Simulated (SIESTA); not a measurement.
Input and output of a self-consistent single point for VAg₃HgO₄ (P1, 9 atoms in the cell) (SIESTA).

Level of theory: GGA PBEsol, numerical atomic orbitals DZ, PseudoDojo PBEsol standard norm-conserving potentials (rewritten from UPF to PSML) in SIESTA.

```xyz
9
Lattice="4.7630 0.0000 0.0000 2.3332 5.5247 0.0000 2.3273 -0.0347 5.5553" Properties=species:S:1:pos:R:3 pbc="T T T"
V      4.6455     5.4846     5.5235
Ag     7.2414     3.2688     4.1076
Ag     4.5563     4.0786     2.2775
Ag     4.5654     1.4225     3.3182
Hg     2.5627     2.2411     1.5401
O      6.0626     1.3354     5.0888
O      6.0879     4.1354     0.4050
O      0.9705     0.4285     1.3582
O      5.6620     5.0551     4.1576
```

Reference input (self-consistent single point, DFT, GGA PBEsol, numerical atomic orbitals DZP, PseudoDojo PBEsol standard norm-conserving potentials (rewritten from UPF to PSML)): XC.functional = GGA; XC.authors = PBEsol; potentials = PseudoDojo PBEsol standard; PAO.BasisSize = DZP; PAO.EnergyShift = 0.01 Ry; MeshCutoff = 400 Ry; kgrid.MonkhorstPack = 4 3 3; OccupationFunction = FD; ElectronicTemperature = 10 K; MaxSCFIterations = 150; SCF.Mixer.Method = Pulay; SCF.Mixer.Weight = 0.1. This run's input differs from it in these lines:

```diff
@@ -33,3 +33,3 @@
 XC.authors                   PBEsol
-PAO.BasisSize                DZP
+PAO.BasisSize                DZ
 PAO.EnergyShift              0.01 Ry
```

The program printed (abridged):

```
        iscf     Eharris(eV)        E_KS(eV)     FreeEng(eV)     dDmax    Ef(eV) dHmax(eV)
   scf:    1   -20438.462167   -20780.068599   -20780.068619  2.009399 -0.823735 73.176926
   scf:    2   -20954.097498   -20932.596743   -20932.596743  1.792568 -1.692464 21.986546
   scf:    3   -20963.297610   -20949.851255   -20949.851255  0.158279 -2.757281 11.220745
   scf:    4   -20936.358219   -20953.189240   -20953.189240  0.298539 -2.604808 13.578208
   scf:    5   -20949.678944   -20951.482404   -20951.482404  0.022588 -2.598059 15.445075
   [... 14 lines left out ...]
   scf:   20   -20959.779793   -20959.779793   -20959.779793  0.000060 -2.595571  0.000323
   scf:   21   -20959.779793   -20959.779793   -20959.779793  0.000010 -2.595671  0.000325
   scf:   22   -20959.779793   -20959.779793   -20959.779793  0.000069 -2.595445  0.000040
   scf:   23   -20959.779793   -20959.779793   -20959.779793  0.000000 -2.595449  0.000035
SCF Convergence by DM+H criterion
max |DM_out - DM_in|         :     0.0000004400
max |H_out - H_in|      (eV) :     0.0000347438
SCF cycle converged after 23 iterations

Using DM_out to compute the final energy and forces

siesta: E_KS(eV) =           -20959.7798

siesta: E_KS - E_eggbox =    -20959.7798

siesta: Atomic forces (eV/Ang):
     1    0.017476   -0.124791   -0.162522
     2   -0.129121    0.265153    0.306371
     3    0.119289    0.390670   -0.129977
     4    0.185660   -0.355384    0.291015
     5    0.019400   -0.228106   -0.288380
     6    0.083346   -0.179363    0.091309
     7    0.198745    0.126921   -0.072442
     8   -0.183074    0.066861   -0.256492
     9   -0.310819    0.028682    0.231365
   Tot    0.000902   -0.009357    0.010247
   Max    0.390670
   Res    0.206465    sqrt( Sum f_i^2 / 3N )
   [... lines left out ...]
siesta: FreeEng =    -20959.779793
   [... lines left out ...]
siesta:     0.106613    0.000345    0.001251
siesta:     0.000345    0.109179    0.000749
siesta:     0.001251    0.000749    0.110195

siesta: Cell volume =        146.180808 Ang**3

siesta: Pressure (static):
siesta:                Solid            Molecule  Units
siesta:          -0.00118348         -0.00126321  Ry/Bohr**3
siesta:          -0.10866235         -0.11598297  eV/Ang**3
siesta:        -174.09627113       -185.82520167  kBar
```

The run converged in 23 iterations. Against the reference run the pressure goes from -11.13 to -17.41 GPa, the largest force goes from 0.639 to 0.495 eV/Å and the gap on the mesh goes from 1.468 to 1.554 eV.

The starting cell comes from a database of computed structures (which also holds hypothetical and non-ambient phases and stackings), without a prior relaxation at this level. Spin-orbit coupling is off. Values carry the incompleteness of an atom-centred basis.

Cost on one core of a shared machine: roughly 80 s.
